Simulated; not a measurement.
Base system: ZrSe₂ in the CdI2 type structure (space group P-3m1, No. 164; a = 3.662 Å, c = 5.842 Å; layered, stacked along the Cartesian z axis).

The other end (x = 1) is ZrO₂ in the CdI2 type structure (space group P-3m1, No. 164; a hypothetical phase, not in the database extracts checked; layered, stacked along the Cartesian z axis): 13.51 Å³/atom, gap 3.92 eV; this end may not be an ambient phase.

Computed with PBEsol-D3(BJ), PAW, 420 eV (without spin-orbit coupling).

O replaces a fraction x of Se; each row is one arrangement (x, atoms in the cell, starting space group or random), fully relaxed.

One change was made to it. Results:

The mixing energy amounts to +0.03 eV/atom (to 0.01 eV only: unlike meshes or grids) (against an end that may be hypothetical); the band gap goes from zero to 1.00 eV.

What was done to the base?
A. x(O) = 0.25, 6 atoms, Pm
B. x(O) = 0.875, 12 atoms, Pm
C. x(O) = 0.25, 12 atoms, P2/m
D. x(O) = 0.375, 12 atoms, Pm
E. x(O) = 0.625, 12 atoms, Pm

B, x(O) = 0.875, 12 atoms, Pm. For comparison, the band gap in the other runs: x(O) = 0.25, 6 atoms, Pm gives zero; x(O) = 0.375, 12 atoms, Pm gives 0.09 eV; x(O) = 0.625, 12 atoms, Pm gives zero; x(O) = 0.25, 12 atoms, P2/m gives 0.41 eV.

These are small ordered cells, not random alloys; other orderings at the same x differ. No phonon test of stability was made. The final runs are not spin-polarised. Gaps under 0.05 eV, about the width of the smearing, are given as zero. The zero or small gap of ZrSe2, Zr2Se3O, Zr4Se5O3 and Zr4Se3O5 can change with the level of theory.
